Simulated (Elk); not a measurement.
Elk run on GaAs (F-43m, 2 atoms in the cell): self-consistent single point.

Computed with PBE, all-electron FP-LAPW, Elk's shipped species files, APW+lo basis with extra local orbitals (Elk).

```
GaAs
1.0
    0.00000     2.87768     2.87768
    2.87768     0.00000     2.87768
    2.87768     2.87768     0.00000
Ga As
1 1
Direct
  0.00000   0.00000   0.00000
  0.25000   0.25000   0.25000
```

Reference input (self-consistent single point, DFT, PBE, all-electron FP-LAPW, Elk's shipped species files, APW+lo basis with extra local orbitals): xctype = 20; rgkmax = 8; stype = 0; swidth = 0.00183747 Ha; ngridk = 5 5 5; gmaxvr = 14 1/bohr; nxlo = 2; lorbcnd = true; lmaxi = 3; maxscl = 100. This run's input differs from it in these lines:

```diff
@@ -10,3 +10,3 @@
 gmaxvr
-  14.0
+  4.8
```

The program printed (abridged):

```
│ Self-consistent loop started │
│ Loop number : 1 │
 total energy                :     -4209.34906984
│ Loop number : 2 │
 total energy                :     -4209.34325462
RMS change in Kohn-Sham potential (target) :   0.1507028795     (  0.1000000000E-05)
Absolute change in total energy (target)   :   0.5815221132E-02 (  0.1000000000E-03)
│ Loop number : 3 │
 total energy                :     -4209.19870646
RMS change in Kohn-Sham potential (target) :   0.1460609910     (  0.1000000000E-05)
Absolute change in total energy (target)   :   0.1460019713     (  0.1000000000E-03)
│ Loop number : 4 │
   [... lines left out ...]
Absolute change in total energy (target)   :   0.5949177321E-03 (  0.1000000000E-03)
│ Loop number : 13 │
 total energy                :     -4205.39771005
RMS change in Kohn-Sham potential (target) :   0.3089768797E-06 (  0.1000000000E-05)
Absolute change in total energy (target)   :   0.1539426021E-03 (  0.1000000000E-03)
│ Loop number : 14 │
 total energy                :     -4205.39771232
RMS change in Kohn-Sham potential (target) :   0.1756084009E-06 (  0.1000000000E-05)
Absolute change in total energy (target)   :   0.3622027816E-04 (  0.1000000000E-03)
Convergence targets achieved

│ Loop number : 15 │

Energies :
 Fermi                       :     0.151279099555
 total energy                :     -4205.39771158

Density of states at Fermi energy :    5.213593377
 (states/Hartree/unit cell)

Estimated indirect band gap :   0.3923309661E-02
 from k-point      1 to k-point      1
Estimated direct band gap   :   0.3923309661E-02
 at k-point      1

Charges :
 core                        :    36.00000000
 valence                     :    28.00000000
 interstitial                :    3.118349384
 muffin-tins (core leakage)
  species :    1 (Ga)
   atom    1                 :    29.53077633     (  0.1098212324E-02)
  species :    2 (As)
   atom    1                 :    31.35087428     (  0.2193860253E-03)
 total in muffin-tins        :    60.88165062
 total calculated charge     :    63.98461442
 total charge                :    64.00000000
 error                       :   0.1538557703E-01

│ Self-consistent loop stopped │
```

The run converged in 15 iterations. The count includes the last loop, which Elk runs after its targets are met. Elk did not use the gmaxvr of 4.8 1/bohr that was asked for: it raised it to 6.87 1/bohr, twice the largest |G+k| of the APW functions. Against the reference run (14 1/bohr) the total energy at this raised cutoff goes down by 1.6 meV/atom.

The starting cell comes from a database of computed structures (which also holds hypothetical and non-ambient phases and stackings), without a prior relaxation at this level. Its lattice was rescaled by a random factor within 2.5 % of one. Values depend on the basis (sphere radii, cutoffs, local orbitals), which need not be converged. The run gives no clean gap (levels at the Fermi energy touch, overlap or are partly filled at this smearing), which alone does not show that the compound is a metal. The log's line on a gap gives a spacing of levels on this mesh, which the program prints for metals too.
